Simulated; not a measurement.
Response to strain in ZnSiP2

Base system: ZnSiP2 in the chalcopyrite structure (space group I-42d, No. 122; a = 5.419 Å, c = 10.540 Å).

Strains are applied to the cell and any free atomic positions relax.

All numbers come from DFT with PBE, PAW potentials and a 420 eV plane-wave cutoff, scalar-relativistic without spin-orbit coupling.

Notes on the quantities. energy relative to the base: free energy F.

| isotropic strain (%) | energy relative to the base (meV/atom) |
|---|---|
| -3 | 45.8 |
| -2.25 | 25.1 |
| -1.5 | ? |
| -0.75 | 2.6 |
| 0 | 0.0 |

**Question.** Fit ΔE = Aε² + Bε³ (ε in %) to the rows shown and predict the withheld row.

**Answer.** Least squares on the printed values gives A = 4.55 and B = -0.18 meV/atom (largest residual 0.0 meV/atom); this predicts 10.8 meV/atom, and the run gives 10.9 meV/atom, in agreement.

Stability against distortions was not tested.
